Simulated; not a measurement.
NaI, response to strain

Base system: NaI in the rock salt structure (space group Fm-3m, No. 225; a = 6.5281 Å). Axes: x, y, z lie along the cube axes.

Strains are applied to the cell and any free atomic positions relax; under biaxial strain the out-of-plane vector relaxes too.

All numbers come from PBE, PAW, 420 eV (no spin-orbit coupling).

```tsv
biaxial strain, plane normal [001], relaxed out of plane (%)	out-of-plane strain (%)
-3	1.75
-2.5	1.45
-2	1.15
-1.5	0.86
-1	?
-0.5	0.26
0	0.00
```

Task: Fit ε⊥ = −νε + γε² (strains in %) to the rows shown and predict the withheld row.

Result: Least squares on the printed values gives ν = 0.55 (the biaxial Poisson response) and γ = 0.011 (largest residual 0.02 %); this predicts 0.56 %, and the run gives 0.57 %, in agreement.

Whether these cells are dynamically stable was not tested.
